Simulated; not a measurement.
## BaTiO3 under a change: In on a Ti site, symmetric start

Base system: a 10-atom supercell of BaTiO₃ (space group P4mm, No. 99; a = 3.972 Å, c = 4.113 Å) at its relaxed geometry.

Modification: one Ti atom is replaced by In, atoms relaxed at fixed cell.

Computed with r2SCAN, PAW, 500 eV (no spin-orbit coupling). Settings: 6×6×6 k-points, 0.01 eV Fermi–Dirac smearing.

| quantity | base | changed | shift |
|---|---|---|---|
| pressure | 0.0 GPa | 12.8 GPa | +12.8 GPa |
| energy gained by relaxation | – | 1.47 eV | – |
| distance from the defect site to the apical O that is nearest in the base (in the changed cell, four in-plane O are nearer, at 2.07 Å) | 1.82 Å | 2.15 Å | +0.33 Å |

Final structure:

```
Ba2TiInO6
1.0
    3.97219    -3.97219     0.00000
    0.00000     3.97219    -4.11302
    0.00000     3.97219     4.11302
In Ti Ba O
1 1 2 6
Direct
  0.50000   0.28940   0.71060
  0.50000   0.78938   0.21062
  0.00000   0.53940   0.46060
  0.00000   0.03940   0.96060
  0.50000   0.02780   0.97220
  0.50000   0.55101   0.44899
  0.50000   0.02894   0.45013
  0.50000   0.54987   0.97106
  0.97906   0.02894   0.45013
  0.02094   0.54987   0.97106
```

Other magnetic orders, which the real material may have, were not ruled out. The cell is small, so the values are those of an ordered compound at a high defect concentration; dilute-limit values will differ. A case with no gap was solved on a k-mesh chosen for an insulator, which is coarse for it. The defect started on the symmetric site, and the cell relaxed from the polar I4mm to the centrosymmetric I4/mmm, losing the host's polar displacement. Lower symmetries were not explored, so it may sit on a saddle. No Hubbard U is applied, and correlation can decide whether such a compound is a metal. Spin-polarised in the final run: In on a Ti site; the other runs are not. The defect cell is spin-polarised and ends with 1.0 μB.
